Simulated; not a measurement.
Take Li in the bcc (W type) structure (space group Im-3m, No. 229; relaxed with 0.1 eV smearing) as the base.

```xyz
1
Lattice="-1.7171 1.7171 1.7171 1.7171 -1.7171 1.7171 1.7171 1.7171 -1.7171" Properties=species:S:1:pos:R:3 pbc="T T T"
Li     0.0000     0.0000     0.0000
```

Cartesian axes are those of the cell as printed.

The values are results of plane-wave PAW DFT at the PBEsol level (unnamed code 420 eV), no SOC, not measurements.

The change: an isotropic linear strain of −1.50 %, atoms relaxed at fixed cell.

Predict the stress tensor and what it implies for the stiffness.

Stress of the strained cell less that of the base (GPa, compression positive):
```
    0.7     0.0     0.0
    0.0     0.7     0.0
    0.0     0.0     0.7
```

Then B = −ΔP/(ΔV/V₀) with ΔV/V₀ = -0.0443 gives secant stiffness values (nonlinear terms included at this strain): B ≈ 15 GPa.

Whether these cells are dynamically stable was not tested.
